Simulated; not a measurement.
Base system: SiC in the zinc blende structure (space group F-43m, No. 216; a = 4.380 Å). Axes: x, y, z lie along the cube axes.

Level of theory: PBE (PAW, scalar-relativistic without spin-orbit coupling).

For the base:

Band gap: 1.37 eV

Perturbation: a pure shear with ε_xy = ε_yx = 0.0086; the atoms relax in the strained cell.

What happens to the stress and band gap?

The stress (xx, yy, zz, yz, xz, xy; compression positive) comes out as (0.06, 0.06, -0.01, 0.00, 0.00, -4.12) GPa; the band gap falls by 0.097 eV (1.37 eV → 1.28 eV).

Stability against distortions was not tested.
